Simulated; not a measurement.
```
CELL_PARAMETERS angstrom
      3.27111     0.00000     0.00000
     -1.63556     2.83287     0.00000
      0.00000     0.00000    31.40000
ATOMIC_POSITIONS crystal
  Zn 0.33333 0.66667 0.34022
  O  0.66667 0.33333 0.33114
  Zn 0.00000 0.00000 0.42397
  O  0.33333 0.66667 0.41060
  Zn 0.66667 0.33333 0.50632
  O  0.00000 0.00000 0.49307
  Zn 0.33333 0.66667 0.58884
  O  0.66667 0.33333 0.57587
  Zn 0.00000 0.00000 0.66870
  O  0.33333 0.66667 0.66127
```

Methods: PBE+D3(BJ) (plane waves to 420 eV, PAW); PBE+D3(BJ) with spin-orbit coupling (plane waves to 420 eV, PAW). Geometries and values that name no level are of the first. Values not marked SOC have no spin–orbit coupling; PBE gaps are too small against experiment. Its k-point mesh 12×12×1, Fermi–Dirac width 0.01 eV. A dipole correction is on.

Problem. Name the layers and their stacking, and give its gap.

Solution. 5 layers of ZnO-ML, started at parallel, shifted by (2/3,1/3) (facing O atop Zn, held by symmetry; ZnO-ML a predicted or substrate-bound sheet, here free).
| Property | Result |
|---|---|
| step of the vacuum level across the stack (top less bottom) | -3.90 eV |
| bonding between the layers | chemical, by the spacing and the binding; the sheets are no longer the free ones |
| PBE gap over the mesh and listed points off it | closed |
| PBE+SOC gap at the same geometry | closed or nearly so |
